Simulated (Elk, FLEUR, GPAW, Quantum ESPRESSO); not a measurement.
## Code comparison for NdMg3 (Fm-3m, 4 atoms in the cell)

Self-consistent single point.

```xyz
4
Lattice="0.0000 3.6946 3.6946 3.6946 0.0000 3.6946 3.6946 3.6946 0.0000" Properties=species:S:1:pos:R:3 pbc="T T T"
Nd     0.0000     0.0000     0.0000
Mg     5.5418     5.5418     5.5418
Mg     1.8473     1.8473     1.8473
Mg     3.6946     3.6946     3.6946
```
Moments meant for the start (each program seeds them in its own way; μB, in the order of the atoms Nd Mg Mg Mg): 3.0 0.0 0.0 0.0.

All programs got the same cell, k-point mesh and kind of occupations, and the same starting moments (in Quantum ESPRESSO's words: occupations = smearing; smearing = gauss; degauss = 0.0147 Ry; nspin = 2; K_POINTS = automatic 5 5 5 0 0 0); potentials, basis and cutoffs are each program's usual ones.

| code | model | size of the net moment (μB/atom) | cutoff |
|---|---|---|---|
| Quantum ESPRESSO | LDA (PZ), SSSP 1.1.2 efficiency (PBE) pseudopotentials | 0.89 | 50 Ry |
| GPAW | LDA (Perdew-Wang 92), GPAW PAW datasets LDA (gpaw-data 1.0.1) | 0.01 | 800 eV |
| FLEUR | LDA (Perdew-Zunger), all-electron FLAPW (FLEUR), scalar-relativistic valence | 0.90 | Kmax 3.8 1/bohr |
| Elk | LDA (PW92), all-electron FP-LAPW, Elk's shipped species files, APW+lo basis with extra local orbitals | 0.91 | rgkmax 7.5 |

The spread over the programs that give each value: size of the net moment within 0.90 μB/atom.

The starting cell comes from a database of computed structures (which also holds hypothetical and non-ambient phases and stackings), without a prior relaxation at this level. On Quantum ESPRESSO's run: Spin-orbit coupling is off. With one magnetic atom in the cell only a parallel order is possible. With U or open f shells several self-consistent states can exist. The f electrons are in the valence without U or exact exchange, which can misplace them near the Fermi level. Spin-orbit terms, which matter for f shells, are left out.

Task: Why do the programs differ, and what cannot be compared?

Result: The large difference is one of magnetic state: GPAW ended almost without a moment, though an open 4f shell such as that of Nd normally carries one, while the other three agree on about 0.9 μB/atom. GPAW's value is therefore no measure of how far the potentials or bases differ. The small differences among the other three can come from the potentials and from what each basis and cutoff leave unconverged. The valence holds different numbers of electrons (Quantum ESPRESSO 20, GPAW 44, FLEUR 44). The zero of total energies and Fermi levels follows the potentials and each program's conventions, so they are not compared here. FLEUR and Elk treat all electrons, but the usual bases taken here (sphere radii, linearisation, local orbitals, empty states) were not tested for convergence, so the values are no reference for the others. The same LDA comes in different parametrisations, which differ slightly. Site moments depend on each program's spheres or projections; the total moment of the cell does not.

Left out of this page: unnamed code (with a known weakness of the program).
